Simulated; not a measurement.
# Fluorite HgF2

Calculation: Hartree–Fock (PAW).

Run with plane-wave cutoff 460 eV, 8×8×8 k mesh, Fermi–Dirac smearing 0.01 eV, scalar-relativistic PAW data made under PBE.

Cell: relaxed at this level.

```yaml
equilibrium_volume_per_atom: 14.73 Å³/atom
bulk modulus B0: 95.0 GPa
band_gap: 12.76 eV (on the SCF k mesh)
equilibrium_lattice_constant_a: 5.613 Å
```

Spin–orbit coupling is not included.

The computed numbers hold no vibrational or temperature effects.
